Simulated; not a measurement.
Structures of equal composition on the (000-1) surface of wurtzite GaN (N plane on top): 2x2 Si adatom at H3; 2x2 Si adatom at T4. The slabs share one bottom face, and each structure is named by its start. These are constructed structures in small cells; real faces may alloy, dewet or reconstruct in larger ones, and not all known structures of the face are among them. Slabs of about 14 Å with all that they carry, Fermi-Dirac smearing of 0.025 eV. Bottom of the slabs: H caps. Relaxed from the named starts with such symmetry as they have, on meshes of like density; energies extrapolated to zero smearing; no spin-orbit coupling, no U. Spin-polarised runs, if any, are marked in brackets, and their order is one that fits the cell; the others ran without spin. Where a second, spin-polarised start was run, the lower counts.

Host crystal: wurtzite GaN, with a band gap (PBE, scalar-relativistic without spin-orbit coupling).

The numbers are results of PBE (plane waves to 420 eV, PAW), not measurements.

Problem. Order them by energy per 1x1 cell (lowest first) at the level PBE.

Solution. 2x2 Si adatom at H3 (0.000 eV [spin, 1.0 μB a cell], gap 0.56 eV on the mesh), 2x2 Si adatom at T4 (0.204 eV (3 N–Si bonds formed) [spin, 1.0 μB a cell], gap 0.62 eV on the mesh)
